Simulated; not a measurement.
## Defect calculation: H interstitial in zinc-blende ZnSe

Level of theory: PBE, PAW (plane waves to 420 eV). Cell: 64 sites, 2×2×2 repeats of a cell of 8 atoms; final energies on a 2×2×2 shifted mesh. Site at the start: void with 4Se nearest. Energies of charged states are corrected for periodic images (point charge plus alignment at distant sites). Dielectric constants: PBE linear response of the host. Host gap at this level: 1.15 eV. A cell of this size leaves errors of a few tenths of an eV. Levels are measured in PBE's own, too narrow, gap. Spin–orbit coupling is left out. Each state is the lowest found from its start.

The name describes the start; the neighbours show where the atoms ended.

Charges with a result: +1, 0, −1. Others weren't obtained, and one of them could lie lower, also by skipping a charge.

```json
[
 {"charge": "+1", "moment (μB)": "not spin-polarised", "largest move off a lattice site (Å)": "0.60", "neighbours of the last H atom of the defect at the end (Å)": "Se 1.49, Zn 2.68, Zn 2.69, Zn 2.69, Se 2.84, Se 2.84, Se 2.84", "image correction with alignment (eV)": "0.15"},
 {"charge": "0*", "moment (μB)": "quenched", "largest move off a lattice site (Å)": "0.56", "neighbours of the last H atom of the defect at the end (Å)": "Se 1.49, Zn 2.69, Zn 2.69, Zn 2.69, Se 2.83, Se 2.83, Se 2.84", "image correction with alignment (eV)": "–"},
 {"charge": "−1", "moment (μB)": "not spin-polarised", "largest move off a lattice site (Å)": "0.65", "neighbours of the last H atom of the defect at the end (Å)": "Zn 1.75, Zn 1.76, Zn 2.59, Zn 2.59", "image correction with alignment (eV)": "0.13"}
]
```

* At this level the carrier isn't localised at the defect: at charge 0 electrons occupy the conduction band. Such a state is shallow or no state of the defect, and this cell gives it no level.

Starting moments that weren't kept: charge 0 began with 1 μB and ended with 0.0.

Flagged in the runs: a strain field that reaches the edge of the cell.
